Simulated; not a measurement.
The parent structure is Ge in the diamond structure (space group Fd-3m, No. 227; a = 5.700 Å).

Perturbation: cell and atoms relaxed at P = 5 GPa.

Levels (PAW): PBE-D3(BJ) (420 eV, scalar-relativistic without spin-orbit coupling); HSE06 (420 eV, scalar-relativistic without spin-orbit coupling); PBE+SOC (420 eV, with spin-orbit coupling); HSE06+SOC (420 eV, with spin-orbit coupling).

One geometry, relaxed with PBE-D3(BJ), under each level:

Notes on the quantities. electron mass: principal values.

The valence-band top lists the three highest levels at Γ (Kramers pairs under SOC), from the VBM.

```json
[
 {"level": "PBE-D3(BJ)", "band gap": "0.32 eV", "lowest conduction level above the VBM at special points": "L 0.32 eV; Γ 0.44 eV; X 0.69 eV", "valence-band top at Γ": "0.00, 0.00, 0.00 eV", "electron mass": "0.078, 0.078, 1.5 mₑ"},
 {"level": "HSE06", "band gap": "(withheld)", "lowest conduction level above the VBM at special points": "(withheld)", "valence-band top at Γ": "–", "electron mass": "–"},
 {"level": "PBE+SOC", "band gap": "0.22 eV", "lowest conduction level above the VBM at special points": "L 0.22 eV; Γ 0.35 eV; X 0.59 eV; U 1.03 eV", "valence-band top at Γ": "0.00, 0.00, -0.30 eV", "electron mass": "0.078, 0.078, 1.5 mₑ"},
 {"level": "HSE06+SOC", "band gap": "0.87 eV", "lowest conduction level above the VBM at special points": "L 0.87 eV; Γ 1.23 eV; X 1.10 eV", "valence-band top at Γ": "0.00, 0.00, -0.33 eV", "electron mass": "–"}
]
```

Question: Give the withheld HSE06 results.

Answer: 
- HSE06, band gap: 0.97 eV
- HSE06, lowest conduction level above the VBM at special points: L 0.97 eV; Γ 1.34 eV; X 1.20 eV

Some levels are single points on a geometry relaxed with another level. The hybrid gap comes from the SCF mesh plus the semilocal run's edge points and a few special points and is an upper bound. The spin-orbit shifts are approximate. Masses are band curvatures over ±0.01 Å⁻¹ around the edge. One number stands for values within 4 % of each other. Each relaxation kept the symmetry of its starting cell; stability was not tested. The base started in C2/m and relaxed to Fd-3m at this level. A zero or small gap at this level can be the functional's error rather than a property of the material.
